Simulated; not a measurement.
Structure of amorphous As30Te45 (periodic cell):

```yaml
crystal:
  lattice:
    - [12.91234, 0.47610, -0.71352]
    - [0.47610, 12.75042, -0.21158]
    - [-0.71352, -0.21158, 13.30626]
  atoms:
    - { symbol: As, position: [0.29442, 0.20671, 0.35494] }
    - { symbol: As, position: [0.16912, 0.54307, 0.89333] }
    - { symbol: As, position: [0.81344, 0.36002, 0.79217] }
    - { symbol: As, position: [0.14429, 0.06052, 0.18795] }
    - { symbol: As, position: [0.71400, 0.41303, 0.93718] }
    - { symbol: As, position: [0.45324, 0.39660, 0.30490] }
    - { symbol: As, position: [0.61433, 0.35286, 0.21476] }
    - { symbol: As, position: [0.72401, 0.49968, 0.67801] }
    - { symbol: As, position: [0.87189, 0.59333, 0.80060] }
    - { symbol: As, position: [0.97918, 0.88071, 0.51377] }
    - { symbol: As, position: [0.64411, 0.98016, 0.22395] }
    - { symbol: As, position: [0.06486, 0.09940, 0.44927] }
    - { symbol: As, position: [0.54484, 0.42472, 0.71579] }
    - { symbol: As, position: [0.38086, 0.24768, 0.18921] }
    - { symbol: As, position: [0.10448, 0.21046, 0.30788] }
    - { symbol: As, position: [0.21816, 0.86936, 0.92721] }
    - { symbol: As, position: [0.55425, 0.73783, 0.28577] }
    - { symbol: As, position: [0.22957, 0.00102, 0.51544] }
    - { symbol: As, position: [0.83066, 0.28074, 0.04474] }
    - { symbol: As, position: [0.09524, 0.61561, 0.10969] }
    - { symbol: As, position: [0.80810, 0.81397, 0.11139] }
    - { symbol: As, position: [0.83575, 0.55710, 0.97803] }
    - { symbol: As, position: [0.12015, 0.21933, 0.59445] }
    - { symbol: As, position: [0.88992, 0.16843, 0.62310] }
    - { symbol: As, position: [0.16748, 0.82037, 0.50386] }
    - { symbol: As, position: [0.37215, 0.53448, 0.18746] }
    - { symbol: As, position: [0.69558, 0.70628, 0.98930] }
    - { symbol: As, position: [0.72620, 0.20452, 0.71558] }
    - { symbol: As, position: [0.37604, 0.67643, 0.32480] }
    - { symbol: As, position: [0.19742, 0.47535, 0.21904] }
    - { symbol: Te, position: [0.21112, 0.77959, 0.17322] }
    - { symbol: Te, position: [0.34139, 0.70801, 0.00332] }
    - { symbol: Te, position: [0.06818, 0.86855, 0.31635] }
    - { symbol: Te, position: [0.39457, 0.55142, 0.61968] }
    - { symbol: Te, position: [0.95951, 0.83392, 0.99716] }
    - { symbol: Te, position: [0.58826, 0.68452, 0.74243] }
    - { symbol: Te, position: [0.93055, 0.97017, 0.69567] }
    - { symbol: Te, position: [0.47105, 0.81657, 0.52883] }
    - { symbol: Te, position: [0.91012, 0.43494, 0.23255] }
    - { symbol: Te, position: [0.34922, 0.02604, 0.96913] }
    - { symbol: Te, position: [0.26165, 0.80458, 0.73878] }
    - { symbol: Te, position: [0.77929, 0.11361, 0.45230] }
    - { symbol: Te, position: [0.01066, 0.37087, 0.03521] }
    - { symbol: Te, position: [0.49375, 0.85305, 0.85521] }
    - { symbol: Te, position: [0.47354, 0.04566, 0.57989] }
    - { symbol: Te, position: [0.74848, 0.48634, 0.36462] }
    - { symbol: Te, position: [0.06604, 0.08711, 0.84859] }
    - { symbol: Te, position: [0.36306, 0.51279, 0.84283] }
    - { symbol: Te, position: [0.84620, 0.19548, 0.26958] }
    - { symbol: Te, position: [0.84911, 0.12622, 0.90334] }
    - { symbol: Te, position: [0.19809, 0.57252, 0.39648] }
    - { symbol: Te, position: [0.62600, 0.58917, 0.16120] }
    - { symbol: Te, position: [0.87584, 0.41626, 0.54479] }
    - { symbol: Te, position: [0.31318, 0.27684, 0.54908] }
    - { symbol: Te, position: [0.54053, 0.19873, 0.89837] }
    - { symbol: Te, position: [0.66047, 0.91849, 0.49239] }
    - { symbol: Te, position: [0.09643, 0.37466, 0.79292] }
    - { symbol: Te, position: [0.59236, 0.30264, 0.56135] }
    - { symbol: Te, position: [0.48370, 0.87608, 0.14309] }
    - { symbol: Te, position: [0.35500, 0.00221, 0.36463] }
    - { symbol: Te, position: [0.60330, 0.00491, 0.76912] }
    - { symbol: Te, position: [0.10088, 0.41666, 0.50893] }
    - { symbol: Te, position: [0.07978, 0.69703, 0.76982] }
    - { symbol: Te, position: [0.77670, 0.78506, 0.81936] }
    - { symbol: Te, position: [0.77766, 0.75695, 0.39139] }
    - { symbol: Te, position: [0.93636, 0.02999, 0.14157] }
    - { symbol: Te, position: [0.25309, 0.06964, 0.73568] }
    - { symbol: Te, position: [0.17639, 0.19244, 0.03537] }
    - { symbol: Te, position: [0.70006, 0.01636, 0.04473] }
    - { symbol: Te, position: [0.47540, 0.35610, 0.04146] }
    - { symbol: Te, position: [0.53112, 0.58098, 0.46330] }
    - { symbol: Te, position: [0.55884, 0.16370, 0.29361] }
    - { symbol: Te, position: [0.31495, 0.28939, 0.79529] }
    - { symbol: Te, position: [0.94422, 0.65635, 0.23226] }
    - { symbol: Te, position: [0.93145, 0.68834, 0.55123] }
```

Level of theory: PBE-D3(BJ), scalar-relativistic without spin-orbit coupling, PAW (unnamed code default set, large-core Te) (plane waves to 420 eV). Neutral PBE cell, which sets geometry, pressure and energy: sampling: a 2×2×2 Γ-centred mesh; Fermi-Dirac width 0.05 eV; no spin polarisation.

The cell was made by melting and quenching with the CHGNet potential and then relaxed with DFT. The hot cell started wider than the set density and was brought back towards it in steps. It is the lowest in DFT energy of 8 quenches. It is a model cell: composition and starting density were chosen by hand, and all elements were melted together. The geometry includes D3(BJ) dispersion. Its density started from a set value of 5.44 and ended at 6.08 g/cm³. Cooling (nominally 16 K/ps over its main leg) ran many orders faster than in experiment, which tends to leave more defects and strain. One small periodic cell is one sample of the glass; other quenches scatter about these values. Volume and shape were free in the relaxation.

Problem. Give the pressure, the energy against reference phases and the spacing of the highest filled and lowest empty levels.

Solution. 
| Quantity | Result |
|---|---|
| Pressure on a 2×2×2 Γ-centred mesh | 0.12 GPa |
| Largest force and stress component on that mesh (the relaxation ran on one k-point at (1/4, 1/4, 1/4)) | 0.18 eV/Å and 0.2 GPa |
| Energy relative to Te3As2 (C2/m) (lowest mix at this level among the phases computed, not always the ambient ones) | 0.171 eV/atom |
| Gap on a 2×2×2 Γ-centred mesh (PBE) | within the smearing (under twice its width) |

Problem. At PBE and the zone centre, how localised are the states just below and above the Fermi level (participation number: the atoms over which a state spreads)?

Solution. The highest filled state is spread over 37.7 atoms' worth, largest on Te57, with weights by element (charge in smoothed Voronoi cells) Te 0.77, As 0.23. The lowest empty state is spread over 42.8 atoms' worth, largest on Te36, with weights by element (charge in smoothed Voronoi cells) Te 0.71, As 0.29.

The levels at the Fermi energy are partly filled. A closed spacing in one fast-quenched cell at PBE doesn't show the material to be a metal.

Cut-offs for bonds: As-As 2.86 Å, As-Te 3.08 Å, Te-Te 3.31 Å.
